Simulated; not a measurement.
The parent structure is the 10-atom primitive cell of LiNbO3 (space group R3c, No. 161) at its relaxed geometry.

```
LiNbO3
1.0
    5.13676     0.00000     0.00000
   -2.56838     4.44856     0.00000
    0.00000    -2.96571     4.62904
Li Nb O
2 2 6
Direct
  0.70208   0.40416   0.10625
  0.20208   0.40416   0.60625
  0.98410   0.96819   0.95229
  0.48410   0.96819   0.45229
  0.62226   0.49878   0.76353
  0.87652   0.14127   0.76353
  0.26475   0.88701   0.76353
  0.76475   0.14127   0.26353
  0.37652   0.49878   0.26353
  0.12226   0.88701   0.26353
```

Method: plane-wave PAW DFT at the r2SCAN level (unnamed code 500 eV), no SOC, earlier PAW set.

Before the change:

- Mean distance from the defect site to its nearest host atoms: 188 pm
- Pressure: 0.0 GPa

One thing is altered: one Nb atom is removed, atoms relaxed at fixed cell, starting from a slightly rattled geometry.

**Question.** What does the calculation give for the mean distance from the defect site to its nearest host atoms after the change?

**Answer.** The mean distance from the defect site to its nearest host atoms rises by 21.6 pm to 209 pm.

**Question.** What does the calculation give for the pressure after the change?

**Answer.** The pressure goes from zero to 4.5 GPa.

**Question.** Estimate the effect on the largest displacement of a host atom from its site in the perfect cell.

**Answer.** The largest displacement of a host atom from its site in the perfect cell amounts to 0.54 Å.

Perfect LiNbO3 is non-magnetic and was run without spin. The moments appear only with the vacancy; their arrangement is the one reached from the starting moments, and others may lie lower. The cell is small, so the values are those of an ordered compound at a high defect concentration; dilute-limit values will differ. No Hubbard U is applied. The defect cell is spin-polarised and ends with 5.0 μB.
